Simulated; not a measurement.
Base system: CsCl in the CsCl type structure (space group Pm-3m, No. 221; a = 4.205 Å). Axes: x, y, z lie along the cube axes.

Computed with plane-wave PAW DFT at the PBE level (unnamed code 420 eV), no spin-orbit coupling.

Free-standing slabs (2 atom(s) a layer) normal to [110] with 15 Å of vacuum; in-plane cell held at bulk.

One change was made to it. Results:

```tsv
quantity	base	after
band gap	5.01 eV	4.21 eV
gap character	–	direct at Γ
valence-band top at Γ (three highest levels, from the VBM)	0.00, 0.00, 0.00 eV	0.00, -0.05, -0.27 eV
```

**Question.** Which of these changes matches the shifts?
(A) 2 layers
(B) 3 layers
(C) 1 layer
(D) 5 layers

**Answer.** B, 3 layers. For comparison, the band gap in the other runs: 5 layers gives 4.31 eV; 1 layer gives 3.48 eV; 2 layers gives 4.29 eV.

No phonon test of stability was made. Labels are those of the standard path for the cell's own space group.
